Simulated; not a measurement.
# Unnamed-code run on MgSiH2O4 (Pm, 8 atoms in the cell): self-consistent single point

Computed with LDA (PW92), PAW files made with PBE (plane waves; the unnamed code).

The input file:

Unnamed-code input:
```yaml
crystal:
  lattice:
    - [4.33505000, 0.00000000, 0.00000000]
    - [0.00000000, 2.85961000, 0.00000000]
    - [-0.27988600, 0.00000000, 4.79297500]
  atoms:
    - { symbol: Mg, position: [0.50036000, 0.50000000, 0.47539000] }
    - { symbol: Si, position: [0.00098000, 0.00000000, 0.00247000] }
    - { symbol: H, position: [0.97852000, 0.00000000, 0.51691000] }
    - { symbol: H, position: [0.46535000, 0.50000000, 0.97146000] }
    - { symbol: O, position: [0.22371000, 0.00000000, 0.30909000] }
    - { symbol: O, position: [0.24809000, 0.50000000, 0.85942000] }
    - { symbol: O, position: [0.80259000, 0.00000000, 0.65865000] }
    - { symbol: O, position: [0.77189000, 0.50000000, 0.10642000] }
kpoints:
  mp_grid: { grid: [4, 6, 4] }
hamiltonian:
  xc: lda
  pseudopotentials: { paw: { folder: ./paw }, kind: paw }
scf:
  occupations: { method: fixed }
output:
  forces: true
  eigenvalues: true
  stress: true
```

Output, abridged:

```
WARN basis.ecutwfc = 420 eV, the default
WARN dft: RAYON_NUM_THREADS=1 ignored (pool sized by the plan → 1); use --threads N
Pseudopotentials: kind: paw
Pseudopotential: Mg, paw, valence charge 10
Pseudopotential: Si, paw, valence charge 4
Pseudopotential: H, paw, valence charge 1
Pseudopotential: O, paw, valence charge 6
Crystal: 8 atoms, lattice volume = 59.416 Å³
Basis set: ecut = 420 eV, 1167 PW (Γ)
Bands: 28, of which v1, the nominal top of the filled ones, is band 20 counted from 1 (19 counted from 0)
Symmetry: 2 space group operations
Space group: Pm (ITA 6), of the structure as read, at distance tolerance 3.9e-5 Å
k-points: 40 of 96 (time reversal used)
PAW frozen core: Mg, regenerated for the run's functional, and the local potential with it
PAW frozen core: Si, regenerated for the run's functional, and the local potential with it
PAW frozen core: O, regenerated for the run's functional, and the local potential with it
Initial density: superposition of atomic densities (chi_scale 0.1, normalization cell, long waves kept (reshape's long-wave potential 0.13 eV rms))
Initial wavefunctions: pseudopotential atomic-orbital guess
Eigensolver: davidson
Functional: x = slater, c = lda
SCF iter   1: F=—  HF=-4772.303822 eV  |F-HF|=—  |Δ(HF+E_count)|=         —  Δρ=1.07e-1  dr2=7.13e0  ethr=3.10e-3  ⟨swp⟩=5.0  Hψ=4701  notcnv=0  defer=226
all-band conjugate gradients solve this SCF's bands
preconditioner: auto → none
SCF iter   2: F=—  HF=-4770.114282 eV  |F-HF|=—  |Δ(HF+E_count)|=    2.19e0  Δρ=5.64e-2  dr2=1.02e0  ethr=3.10e-3  ⟨swp⟩=3.2  Hψ=2506  notcnv=0  defer=226
SCF iter   3: F=—  HF=-4769.904766 eV  |F-HF|=—  |Δ(HF+E_count)|=   2.10e-1  Δρ=2.15e-2  dr2=1.95e-1  ethr=2.54e-3  ⟨swp⟩=2.1  Hψ=2036  notcnv=0  defer=207
SCF iter   4: F=—  HF=-4769.892662 eV  |F-HF|=—  |Δ(HF+E_count)|=   1.21e-2  Δρ=1.22e-2  dr2=6.88e-2  ethr=4.88e-4  ⟨swp⟩=2.4  Hψ=1807  notcnv=0  defer=235
SCF iter   5: F=—  HF=-4769.878817 eV  |F-HF|=—  |Δ(HF+E_count)|=   1.38e-2  Δρ=2.47e-3  dr2=1.73e-3  ethr=1.72e-4  ⟨swp⟩=2.5  Hψ=1810  notcnv=0  defer=239
SCF iter   6: F=—  HF=-4769.879308 eV  |F-HF|=—  |Δ(HF+E_count)|=   4.91e-4  Δρ=5.48e-4  dr2=9.69e-5  ethr=4.32e-6  ⟨swp⟩=2.0  Hψ=1881  notcnv=0  defer=240
SCF iter   7: F=—  HF=-4769.879370 eV  |F-HF|=—  |Δ(HF+E_count)|=   6.22e-5  Δρ=1.58e-4  dr2=7.72e-6  ethr=2.42e-7  ⟨swp⟩=2.0  Hψ=1847  notcnv=0  defer=238
SCF iter   8: F=—  HF=-4769.879377 eV  |F-HF|=—  |Δ(HF+E_count)|=   6.85e-6  Δρ=8.39e-5  dr2=2.85e-6  ethr=1.93e-8  ⟨swp⟩=2.0  Hψ=1800  notcnv=0  defer=238
SCF iter   9: F=-4769.879377 eV  HF=-4769.879377 eV  |F-HF|=6.78e-9  |Δ(HF+E_count)|=   5.11e-8  Δρ=1.25e-5  dr2=4.32e-8  ethr=2.50e-10  ⟨swp⟩=11.1  Hψ=7762  notcnv=0
SCF 1 converged in 9 iterations: F = -4769.879377 eV  dr2 = 4.32e-8
SCF converged after 9 iterations
Free energy (F): -4769.879377 eV
Harris-Foulkes:  -4769.879377 eV  (|F-HF|=6.78e-9)
Internal energy: -4769.879377 eV  (E = F + TS)
E sigma→0 (E₀):  -4769.879377 eV
Fermi energy:    6.530796 eV
--- Per-component energies (eV) ---
  E_band       = -340.401349
  E_kinetic    = 823.875190
  E_local      = -2884.707028  (includes V_loc(G=0)·N_el)
  E_nonlocal   = 434.568474
  E_hartree    = 992.803901
  E_xc         = -385.324439
  E_vxc        = -472.651642  (∫ρ·V_xc dr)
  E_paw        = -1374.456564  (= ΣΔE_a)
  E_vpaw       = -227.098981  (= ΣTr[D̂ρ^β])
  E_aug_tail   = 0.001595  (compensation charges beyond the density's cutoff)
  E_ewald      = -2377.263002
  E_core_change = 0.622496  (= ΣΔE_core)
  E_smearing   = -0.000000  (= −TS)
  E_closure    = 0.000000  (closes the sum)
  Σ components = -4769.879377   (vs F -4769.879377, Δ=0.00e0)
--- Forces (eV/Å), atoms counted from 1 ---
  atom   1  Mg    -0.01483995     0.00000000    -0.04352074
  atom   2  Si     0.03249605    -0.00000000     0.02042352
  atom   3  H      0.15672770     0.00000000    -0.10221167
  atom   4  H      0.08800855    -0.00000000     0.04670905
  atom   5  O     -0.02600680     0.00000000    -0.22009312
  atom   6  O     -0.30079258    -0.00000000     0.07413117
  atom   7  O     -0.15486464    -0.00000000     0.34462521
  atom   8  O      0.21925333     0.00000000    -0.12008857
  max |Σ_I F_I| component: 2.51e-5 eV/Å
--- Stress (GPa, compression-positive) ---
      -10.025914       0.000000      -0.850288
        0.000000     -10.913663       0.000000
       -0.850289       0.000000     -10.385623
  P = ⅓ Tr σ = -10.4417 GPa (-104.417 kbar)
  The stress holds the Pulay correction. Without it, at fixed plane waves, as pw.x and ABINIT print it: P = -11.1933 GPa
--- Band table (eV; the first three rows and the last of 40) ---
  k-point 0: bands = ["-65.1296", "-32.5967", "-32.5542", "-32.5274", "-13.6058", "-11.1707", "-10.5568", "-9.7399", "-1.9076", "-0.2556", "1.4114", "2.6843", "2.9035", "3.3693", "4.4656", "4.4924", "5.8318", "5.8959", "6.3195", "6.4802", "11.2326", [...]
  k-point 1: bands = ["-65.1296", "-32.5968", "-32.5542", "-32.5274", "-13.4686", "-11.4608", "-10.6184", "-9.5861", "-1.7937", "0.0382", "1.5737", "2.3322", "2.9616", "3.7809", "4.1468", "4.4711", "5.1873", "5.7205", "6.2350", "6.5130", "12.0542", [...]
  k-point 2: bands = ["-65.1296", "-32.5970", "-32.5542", "-32.5275", "-13.2912", "-11.7864", "-10.6289", "-9.4881", "-1.6822", "0.3983", "1.5704", "2.5900", "3.0250", "3.3990", "3.9300", "4.4395", "4.7821", "5.6281", "6.1145", "6.5308", "13.1385", [...]
  k-point 39: bands = ["-65.1241", "-32.6239", "-32.5908", "-32.5155", "-11.6364", "-11.3345", "-10.6609", "-9.7849", "-1.5414", "-0.4747", "-0.0166", "0.9393", "2.2886", "3.4376", "3.7128", "4.2680", "4.7986", "5.1064", "5.6048", "5.8010", [...]
```

The run converged in 9 iterations.

The starting cell comes from a database of computed structures (which also holds hypothetical and non-ambient phases and stackings), without a prior relaxation at this level. With a pressure of about -10 GPa the cell is away from its equilibrium volume at this level. The unnamed code's pressure includes its estimate of the finite-basis (Pulay) stress. Without the estimate this run gives -11.19 GPa.
